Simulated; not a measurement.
Start from BaZrO3 in the cubic perovskite structure (space group Pm-3m, No. 221).

```xyz
5
Lattice="4.2272 0.0000 0.0000 0.0000 4.2272 0.0000 0.0000 0.0000 4.2272" Properties=species:S:1:pos:R:3 pbc="T T T"
Ba     0.0000     0.0000     0.0000
Zr     2.1136     2.1136     2.1136
O      2.1136     0.0000     2.1136
O      0.0000     2.1136     2.1136
O      2.1136     2.1136     0.0000
```

Cartesian axes are those of the cell as printed.

Calculations: PBE (PAW; 420 eV plane waves; no SOC).

Before the change:

```
Quantity    Result
--------  --------
Band gap   3.18 eV
Pressure  0.01 GPa
```

Perturbation: the cell is stretched by 0.60 % along z with no lateral relaxation; the atoms relax in the strained cell.

Question: What does the calculation give for the band gap, energy relative to the base and pressure after the change?

Answer: The band gap decreases by 0.03 eV (3.18 eV → 3.15 eV); the energy grows by 0.5 meV/atom; the pressure (mean of the normal stresses, compression positive) decreases by 0.874 GPa (0.01 GPa → -0.87 GPa).

Whether these cells are dynamically stable was not tested.
